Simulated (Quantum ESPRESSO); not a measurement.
## Several settings converged on CdPt (P4mm, 2 atoms in the cell)

```xyz
2
Lattice="2.9765 0.0000 0.0000 0.0000 2.9765 0.0000 0.0000 0.0000 3.8345" Properties=species:S:1:pos:R:3 pbc="T T T"
Cd     0.0000     0.0000     0.0500
Pt     1.4883     1.4883     1.9173
```

Base method: PBEsol, SSSP 1.1.2 efficiency (PBE) pseudopotentials (plane waves; Quantum ESPRESSO).

Base settings: ecutwfc = 45 Ry; ecutrho = 360 Ry; occupations = smearing; smearing = fd; degauss = 0.0073499 Ry; input_dft = pbesol; potentials = {Cd: Cd.pbe-dn-rrkjus_psl.0.3.1.UPF, Pt: pt_pbe_v1.4.uspp.F.UPF}; K_POINTS = automatic 7 7 6 0 0 0; conv_thr = 1e-11 Ry; mixing_beta = 0.4.

The count of work is k-points × plane waves × bands × iterations; it is no time. Core times come from one kind of shared machine, to one figure; runs under 30 s give none.

**The k-point mesh at a smearing width of 0.02 eV**

In this ladder: degauss = 0.00147 Ry.

Only quantities that move along the ladder and can be compared are tabulated.

| K_POINTS | free energy less the last step's (meV/atom) | pressure (GPa) | largest difference of a force vector from the last step's (eV/Å) | count of work / last |
|---|---|---|---|---|
| automatic 4 4 3 0 0 0 | 41.11 | -3.79 | 0.014 | 0.0096 |
| automatic 6 6 5 0 0 0 | -6.90 | -4.06 | 0.000 | 0.026 |
| automatic 8 8 7 0 0 0 | 0.24 | -3.94 | 0.006 | 0.052 |
| automatic 12 12 9 0 0 0 | -2.10 | -4.15 | 0.002 | 0.10 |
| automatic 18 18 14 0 0 0 | -0.11 | -4.04 | 0.000 | 0.38 |
| automatic 26 26 20 0 0 0 | 0.00 | -4.06 | 0.000 | 1.0 |

Coarsest K_POINTS that holds the pressure within 0.2 GPa of the last step, with all finer ones: automatic 6 6 5 0 0 0, at 0.026 of the last step's count of work; the step before is off by 0.27 GPa.

Coarsest K_POINTS that holds the forces within 0.01 eV/Å of the last step, with all finer ones: automatic 6 6 5 0 0 0, at 0.026 of the last step's count of work; the step before is off by 0.014 eV/Å.

Coarsest K_POINTS that holds the free energy within 1 meV/atom of the last step, with all finer ones: automatic 18 18 14 0 0 0, at 0.38 of the last step's count of work; the step before is off by 2.1 meV/atom.

**The width of Fermi-Dirac smearing**

In this ladder: K_POINTS = automatic 12 12 10 0 0 0.

Narrow widths need finer meshes than wide ones, so the last steps can hold mesh noise.

Only quantities that move along the ladder and can be compared are tabulated; pressure and forces are left out, as mesh noise rules them at narrow widths.

| degauss | free energy less the last step's (meV/atom) | energy extrapolated to zero width less the last step's (meV/atom) | core time / last (rough) |
|---|---|---|---|
| 0.073499 Ry | -727.60 | 89.53 | 1.0 |
| 0.036749 Ry | -140.39 | 29.15 | 1 |
| 0.02205 Ry | -38.95 | 5.86 | 0.9 |
| 0.0073499 Ry | 0.00 | 0.00 | 1 |

Widest degauss that holds the energy extrapolated to zero width within 2 meV/atom: not settled: the last two steps still differ by 5.9 meV/atom, over half the tolerance, so the ladder does not show it.

Widest degauss that holds the free energy within 5 meV/atom: not settled: the last two steps still differ by 39 meV/atom, over half the tolerance, so the ladder does not show it.

The extrapolation to zero width removes most of the smearing's effect on the energy.

**The SCF threshold**

The mesh stays at the base's, so the ladder's end is converged at best in this setting alone.

Only quantities that move along the ladder and can be compared are tabulated.

```tsv
conv_thr	free energy less the last step's (meV/atom)	largest difference of a force vector from the last step's (eV/Å)	count of work / last
0.0073 Ry	15.16	0.175	0.23
7.3e-05 Ry	0.15	0.009	0.46
7.3e-07 Ry	0.00	0.000	0.54
7.3e-09 Ry	0.00	0.000	0.69
1e-11 Ry	0.00	0.000	0.92
7.3e-14 Ry	0.00	0.000	1.0
```

Coarsest conv_thr that holds the forces within 0.01 eV/Å of the last step, with all finer ones: 7.3e-05 Ry; the step before is off by 0.17 eV/Å.

Coarsest conv_thr that holds the free energy within 2 meV/atom of the last step, with all finer ones: 7.3e-05 Ry; the step before is off by 15 meV/atom.

On the base run: the starting cell comes from a database of computed structures (which also holds hypothetical and non-ambient phases and stackings), without a prior relaxation at this level. Its lattice was rescaled by up to half a per cent. One atom was moved a little off its site on purpose. Spin polarisation is off. In the base run, with a pressure of about -4 GPa the cell is away from its equilibrium volume at this level.

Left out of this page: 2 runs of the series outside the window shown, repeating another row's setting, or not comparable.
